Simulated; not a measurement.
Take BAs in the zinc blende structure (space group F-43m, No. 216; a = 4.784 Å) as the base. Axes: x, y, z lie along the cube axes.

Computed with r2SCAN/PAW, scalar-relativistic without spin-orbit coupling.

For the base:

The smallest direct gap is 3.44 eV and the valley order comes out as a point along ⟨100⟩, about 1.0 Å⁻¹ from Γ 1.38 eV. The valence-band top at Γ is 0.00, 0.00, 0.00 eV.

Now apply this change: tensor shear ε_xy = +0.29 % (engineering shear γ = 0.0058); the atoms relax in the strained cell.

Q: Predict the new smallest direct gap.

A: The smallest direct gap decreases by 0.07 eV (3.44 eV → 3.37 eV).

Q: Predict the new stress.

A: The stress (xx, yy, zz, yz, xz, xy; compression positive) is (0.01, 0.01, 0.00, 0.00, 0.00, -0.91) GPa.

Q: Predict the new valley order.

A: The valley order (the lowest conduction-band minima on the path, energy above the VBM, named in the base's zone) becomes a point along [001], about 1.1 Å⁻¹ from Γ 1.35 eV; a point along [010], and by symmetry along [100], about 1.1 Å⁻¹ from Γ 1.36 eV (base: a point along ⟨100⟩, about 1.0 Å⁻¹ from Γ 1.38 eV). The positions are those of sampled k-points, too coarsely spaced to tell how far the valleys move.

Q: Predict the new valence-band top at Γ.

A: The valence-band top at Γ (three highest levels, from the VBM) changes from 0.00, 0.00, 0.00 eV to 0.00, -0.02, -0.04 eV.

Whether these cells are dynamically stable was not tested.
